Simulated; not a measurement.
## Step by step: energy of one form of MgB6 over another

Subject: the energy of one form of MgB6 over another. The value is E(A) − E(B), in meV per atom.

A: MgB6 (R3m), 7 atoms in the cell; this is a structure built by hand that this text hasn't matched to a measured one.
```
MgB6
1.0
    2.80026     1.61673     2.59402
   -2.80026     1.61673     2.59402
    0.00000    -3.23346     2.59402
Mg B
1 6
Direct
  0.10370   0.10370   0.10370
  0.18792   0.50212   0.50212
  0.78800   0.47921   0.47921
  0.50212   0.18792   0.50212
  0.47921   0.78800   0.47921
  0.50212   0.50212   0.18792
  0.47921   0.47921   0.78800
```

B: MgB6 (Pm-3m), 7 atoms in the cell; this is a structure built by hand that this text hasn't matched to a measured one.
```yaml
crystal:
  lattice:
    - [4.11026, 0.00000, 0.00000]
    - [0.00000, 4.11026, 0.00000]
    - [0.00000, 0.00000, 4.11026]
  atoms:
    - { symbol: Mg, position: [0.00000, 0.00000, 0.00000] }
    - { symbol: B, position: [0.20086, 0.50000, 0.50000] }
    - { symbol: B, position: [0.79914, 0.50000, 0.50000] }
    - { symbol: B, position: [0.50000, 0.20086, 0.50000] }
    - { symbol: B, position: [0.50000, 0.79914, 0.50000] }
    - { symbol: B, position: [0.50000, 0.50000, 0.20086] }
    - { symbol: B, position: [0.50000, 0.50000, 0.79914] }
```

The program with PAW potentials; structures come from PBE relaxations, nuclei static, no net charge. The program runs with its default PAW set. Other levels take these structures. The lattices are those relaxed with PBE, so at other levels the solids can be strained, which adds to the spread. A dispersion term (D3(BJ), or D4 for r2SCAN) was computed beside these levels and is taken off wherever the name lacks it. No phonons were computed, so the higher form may be unstable once its symmetry is let go.

Total energies of the cells in eV, at zero smearing width. They compare only within one column; the weights balance every element.

```tsv
cell	atoms	weight	r2SCAN	PBEsol
A: MgB6 (R3m)	7	+1	-2866.29186	-2828.16978
B: MgB6 (Pm-3m)	7	−1	-2865.98114	-2827.87882
```

r2SCAN: (-2866.29186) − (-2865.98114) = -0.311 eV; dividing by 7 atoms gives -44 meV/atom.

PBEsol: (-2828.16978) − (-2827.87882) = -0.291 eV; dividing by 7 atoms gives -42 meV/atom.

What follows from the r2SCAN value: Against the thermal energy at 300 K, k_BT = 25.9 meV, the difference of 44.4 meV per atom is 1.7 k_BT. To turn the order at 1000 K, where k_BT = 86.2 meV, the higher one would need 0.52 k_B per atom more entropy.
